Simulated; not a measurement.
**KF: energy against strain**

KF (rock salt, Fm-3m, 19.911 Å³/atom at rest, cube axes along x, y and z) under a strain ε along a cube axis (axis z), the other axes held. PBE in a plane-wave DFT program (PAW, default set), 420 eV, 11×11×11 Γ-centred mesh, Fermi-Dirac smearing 0.05 eV; ions are relaxed within the symmetry of each cell.

Here s stands for strain and y for E less E0.

| strain (%) | E less E0 (meV/atom) |
|---|---|
| -1.50 | 0.89 |
| -1.00 | 0.39 |
| -0.50 | 0.10 |
| 0.00 | 0.00 |
| 0.50 | 0.09 |
| 1.00 | 0.35 |
| 1.50 | 0.77 |
| 3.00 | ? |

Fit y of the 7 rows that show it with a parabola. Least squares gives y = 0.002 - 0.0321·s + 0.3681·s². Residuals (row less fit): 0.012, -0.012, -0.010, -0.002, 0.012, 0.012, -0.012; standard error 0.014 (degrees of freedom: 4). Twice the quadratic coefficient over the volume, 2 × 0.3681 meV × 10⁴ × 0.1602 / 19.911 Å³, is the elastic constant C11 = 59 ± 1.0 GPa.

Problem. What does the fit predict for y at s = 3.00, and how far is the calculated value from it?

Solution. y = 0.002 - 0.0321 × 3.0 + 0.3681 × 3.0² = 3.219 meV/atom. The calculation gives 2.85 meV/atom, 0.369 meV/atom below the prediction (12.9 % of the range of y in the table). The row lies outside the fitted rows, so this is an extrapolation. From the scatter of the fitted rows alone, a prediction at this place has a standard error of 0.055 meV/atom, so the miss is 6.7 times that.

One order more, fitted to all 13 runs of the series, follows each within 0.01, so the miss is the next term of a smooth law. Rows are the converged runs of the series near zero and its far end; series whose fitted rows scatter by over a few per cent of the range, as at a crossing or softening among them, aren't shown in this form. Most that stay on the fit to the last digits aren't either.
